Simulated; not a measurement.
What strain tensor (xx, yy, zz, yz, xz, xy) = (−1.13, +0.08, −2.01, +0.24, −0.06, −0.53) % does to CdO

Start from CdO in the rock salt structure (space group Fm-3m, No. 225; a = 4.7061 Å). Axes: x, y, z lie along the cube axes.

It is then changed as follows: strain tensor (xx, yy, zz, yz, xz, xy) = (−1.13, +0.08, −2.01, +0.24, −0.06, −0.53) %; the atoms relax in the strained cell.

Method: r2SCAN, no spin-orbit coupling. k-mesh 12×12×12 (Γ-centred); smearing 0.05 eV (Fermi–Dirac).

* **Volume per atom**: 12.63 Å³ (base 13.03 Å³)
* **Space group**: P-1 (No. 2) (base Fm-3m (No. 225))
* **Energy relative to the base (free energy F)**: +7.4 meV/atom
* **Pressure (mean of the normal stresses, compression positive)**: 5.01 GPa (base -0.01 GPa)
* **Band gap**: 0.10 eV (uncertain: the Fermi level lies in a band; both cells) (base 0.10 eV)
* **Stress (xx, yy, zz, yz, xz, xy; compression positive)**: (5.14, 3.52, 6.37, -0.24, 0.06, 0.53) GPa

Final structure:

```
CELL_PARAMETERS angstrom
     -0.01365     2.36048     2.31130
      2.32518    -0.00682     2.30447
      2.31412     2.34259     0.00424
ATOMIC_POSITIONS crystal
  O  0.00000 0.00000 0.00000
  Cd 0.50000 0.50000 0.50000
```

Stability against distortions was not tested. The zero or small gap of CdO can change with the level of theory.
